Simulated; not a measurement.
Base system: SnSe2 in the CdI2 type structure (space group P-3m1, No. 164; a = 3.794 Å, c = 5.744 Å; layered, stacked along the Cartesian z axis).

Calculations: PBEsol-D3(BJ) (plane waves to 420 eV, PAW, scalar-relativistic without spin-orbit coupling).

Base values:

| Property | Value |
|---|---|
| Gap character | absent |
| Band gap | zero |
| Pressure | 0.0 GPa |

Modification: the cell is scaled by 1.0250 in all directions, atoms relaxed at fixed cell.

Estimate the effect on the largest internal atomic displacement.

The largest internal atomic displacement is 0.062 Å.

What happens to the gap character?

The gap character goes from absent to indirect, K–Γ (79 % along) → k = (0, 0.400, 1/3) in the run's primitive reciprocal basis.

Predict the new band gap.

The band gap goes from zero to 0.18 eV.

What happens to the pressure?

The pressure (mean of the normal stresses, compression positive) goes from zero to -3.1 GPa.

The scaled cell carries an imposed strain; the base cell is relaxed. Stability against distortions was not tested. The final runs are not spin-polarised. Gaps under 0.05 eV, about the width of the smearing, are given as zero. The zero or small gap of SnSe2 can change with the level of theory.

The program is an electronic-structure code.
